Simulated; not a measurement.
Start of a relaxation of (In,Cd)(Sb,Te) alloy cell CdIn7Sb7Te (zinc blende start), prepared with a machine-learned potential:

```yaml
crystal:
  lattice:
    - [0.00000, 6.63082, 6.63082]
    - [6.63082, 0.00000, 6.63082]
    - [6.63120, 6.63120, -0.00038]
  atoms:
    - { symbol: In, position: [0.99810, 0.00131, 0.99928] }
    - { symbol: In, position: [0.99716, 0.00629, 0.49939] }
    - { symbol: In, position: [0.99825, 0.49825, 0.00525] }
    - { symbol: In, position: [0.99716, 0.49716, 0.49939] }
    - { symbol: In, position: [0.50131, 0.00131, 0.99928] }
    - { symbol: Cd, position: [0.50022, 0.00022, 0.49933] }
    - { symbol: In, position: [0.50131, 0.49810, 0.99928] }
    - { symbol: In, position: [0.50629, 0.49716, 0.49939] }
    - { symbol: Sb, position: [0.12507, 0.12484, 0.12501] }
    - { symbol: Sb, position: [0.12533, 0.12493, 0.62481] }
    - { symbol: Sb, position: [0.12507, 0.62507, 0.12501] }
    - { symbol: Te, position: [0.12508, 0.62508, 0.62475] }
    - { symbol: Sb, position: [0.62493, 0.12493, 0.12521] }
    - { symbol: Sb, position: [0.62493, 0.12493, 0.62481] }
    - { symbol: Sb, position: [0.62484, 0.62507, 0.12501] }
    - { symbol: Sb, position: [0.62493, 0.62533, 0.62481] }
```

The numbers are results of PBE (plane waves to 420 eV, PAW), not measurements. Spin–orbit coupling is left out. Its k-point mesh 4×4×4, Fermi–Dirac width 0.01 eV.

Held fixed: nothing of the cell; free forces relaxed under 0.03 eV/Å.

Problem. What does it relax into, and how much energy is released?

Solution. The energy falls by 0.247 eV, and the end has space group R3m, which the start had and the run cannot lower.

```yaml
crystal:
  lattice:
    - [0.00000, 6.64413, 6.64413]
    - [6.64413, 0.00000, 6.64413]
    - [6.64444, 6.64444, -0.00031]
  atoms:
    - { symbol: In, position: [0.99201, 0.00564, 0.99670] }
    - { symbol: In, position: [0.99066, 0.01972, 0.49896] }
    - { symbol: In, position: [0.99467, 0.49467, 0.01600] }
    - { symbol: In, position: [0.99066, 0.49066, 0.49896] }
    - { symbol: In, position: [0.50564, 0.00564, 0.99670] }
    - { symbol: Cd, position: [0.50137, 0.00137, 0.49588] }
    - { symbol: In, position: [0.50564, 0.49201, 0.99670] }
    - { symbol: In, position: [0.51972, 0.49066, 0.49896] }
    - { symbol: Sb, position: [0.12876, 0.11962, 0.12287] }
    - { symbol: Sb, position: [0.13456, 0.11990, 0.62563] }
    - { symbol: Sb, position: [0.12876, 0.62876, 0.12287] }
    - { symbol: Te, position: [0.12525, 0.62525, 0.62426] }
    - { symbol: Sb, position: [0.62288, 0.12288, 0.13136] }
    - { symbol: Sb, position: [0.61990, 0.11990, 0.62563] }
    - { symbol: Sb, position: [0.61962, 0.62876, 0.12287] }
    - { symbol: Sb, position: [0.61990, 0.63456, 0.62563] }
```
